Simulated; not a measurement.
zinc blende HgSe, (111) cell, strained to CdTe (held in plane at the lattice of CdTe): strain +5.75 and +5.75 % in plane, -4.05 % along the normal after relaxing.

```
CELL_PARAMETERS angstrom
      4.68105     0.00000     0.00000
     -2.34052     4.05391     0.00000
      0.00000     0.00000    10.40382
ATOMIC_POSITIONS crystal
  Hg 0.00000 0.00000 0.99488
  Se 0.00000 0.00000 0.25512
  Hg 0.33333 0.66667 0.32821
  Se 0.33333 0.66667 0.58845
  Hg 0.66667 0.33333 0.66155
  Se 0.66667 0.33333 0.92179
```

Levels used, each named beside its values: PBE (plane waves to 420 eV, PAW); PBE with spin-orbit coupling (plane waves to 420 eV, PAW); HSE06 (plane waves to 420 eV, PAW); HSE06 with spin-orbit coupling (plane waves to 420 eV, PAW). Geometries and values that name no level are of the first. Values not marked SOC have no spin–orbit coupling. Its k-point mesh 9×9×3, Fermi–Dirac width 0.01 eV. HSE06 ran on meshes of its own (6×6×2); its edges and gaps are taken over the mesh and over extra points off it, mostly where PBE has its edges.

All levels ran on one geometry.

| level | mesh | gap (eV) | valence edge over the mean potential (eV) | conduction edge (eV) |
|---|---|---|---|---|
| PBE | 9×9×3 | 0.12 | 0.73 | 0.85 |
| HSE06 | 6×6×2 | 0.21 | 0.24 | 0.45 |
| PBE+SOC | 9×9×3 | under 0.05 | – | – |
| HSE06+SOC | 6×6×2 | 0.18 | 0.32 | 0.50 |
